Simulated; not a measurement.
A geometry from early in the relaxation of the (111)A surface of zinc-blende BP, B-terminated, 2x2 with 2 H on 4 top atoms (bottom of the slab: 3 H on 4 bottom sites).

```yaml
crystal:
  lattice:
    - [6.43241, 0.00000, 0.00000]
    - [-3.21621, 5.57063, 0.00000]
    - [0.00000, 0.00000, 30.00000]
  atoms:
    - { symbol: P, position: [0.00000, 0.00000, 0.31782] }
    - { symbol: P, position: [0.50000, 0.00000, 0.31782] }
    - { symbol: P, position: [0.00000, 0.50000, 0.31782] }
    - { symbol: P, position: [0.50000, 0.50000, 0.31782] }
    - { symbol: B, position: [0.33333, 0.16667, 0.33971] }
    - { symbol: B, position: [0.83333, 0.16667, 0.33971] }
    - { symbol: B, position: [0.33333, 0.66667, 0.33971] }
    - { symbol: B, position: [0.83333, 0.66667, 0.33971] }
    - { symbol: P, position: [0.33333, 0.16667, 0.40536] }
    - { symbol: P, position: [0.83333, 0.16667, 0.40536] }
    - { symbol: P, position: [0.33333, 0.66667, 0.40536] }
    - { symbol: P, position: [0.83333, 0.66667, 0.40536] }
    - { symbol: B, position: [0.16667, 0.33333, 0.42724] }
    - { symbol: B, position: [0.66667, 0.33333, 0.42724] }
    - { symbol: B, position: [0.16667, 0.83333, 0.42724] }
    - { symbol: B, position: [0.66667, 0.83333, 0.42724] }
    - { symbol: P, position: [0.16667, 0.33333, 0.49289] }
    - { symbol: P, position: [0.66667, 0.33333, 0.49289] }
    - { symbol: P, position: [0.16667, 0.83333, 0.49289] }
    - { symbol: P, position: [0.66667, 0.83333, 0.49289] }
    - { symbol: B, position: [0.00000, 0.00000, 0.51477] }
    - { symbol: B, position: [0.50000, 0.00000, 0.51477] }
    - { symbol: B, position: [0.00000, 0.50000, 0.51477] }
    - { symbol: B, position: [0.50000, 0.50000, 0.51477] }
    - { symbol: P, position: [0.00000, 0.00000, 0.58043] }
    - { symbol: P, position: [0.50000, 0.00000, 0.58043] }
    - { symbol: P, position: [0.00000, 0.50000, 0.58043] }
    - { symbol: P, position: [0.50000, 0.50000, 0.58043] }
    - { symbol: B, position: [0.33333, 0.16667, 0.60231] }
    - { symbol: B, position: [0.83333, 0.16667, 0.60231] }
    - { symbol: B, position: [0.33333, 0.66667, 0.60231] }
    - { symbol: B, position: [0.83333, 0.66667, 0.60231] }
    - { symbol: P, position: [0.33333, 0.16667, 0.66796] }
    - { symbol: P, position: [0.83333, 0.16667, 0.66796] }
    - { symbol: P, position: [0.33333, 0.66667, 0.66796] }
    - { symbol: P, position: [0.83333, 0.66667, 0.66796] }
    - { symbol: B, position: [0.16667, 0.33333, 0.68984] }
    - { symbol: B, position: [0.66667, 0.33333, 0.68984] }
    - { symbol: B, position: [0.16667, 0.83333, 0.68984] }
    - { symbol: B, position: [0.66667, 0.83333, 0.68984] }
    - { symbol: H, position: [0.00000, 0.00000, 0.26982] }
    - { symbol: H, position: [0.50000, 0.00000, 0.26982] }
    - { symbol: H, position: [0.00000, 0.50000, 0.26982] }
    - { symbol: H, position: [0.16667, 0.33333, 0.73018] }
    - { symbol: H, position: [0.66667, 0.33333, 0.73018] }
```

Set-up: 45 atoms, 13.8 Å thick at the start with caps and adatoms (thin: gaps and levels are the slab's own); mesh 4x4x1; 0.025 eV smearing; dipole correction on; one frame; symmetry of the start imposed; spin-polarised, no spin-orbit, no U.

Which of the free atoms feel forces over three tenths of the largest in PBE, and what are they? Held atoms (counted from 1): 9, 10, 11, 12, 13, 14, 15, 16.



```tsv
atom	Fx (eV/Å)	Fy	Fz
B40	0.00	0.01	-2.60
B39	0.00	0.01	-2.59
P35	0.00	0.02	2.11
P36	0.00	0.02	2.11
P34	0.00	0.03	1.18
P33	0.00	0.03	1.17
P4	0.00	0.00	-0.99
B6	0.00	0.00	-0.80
```
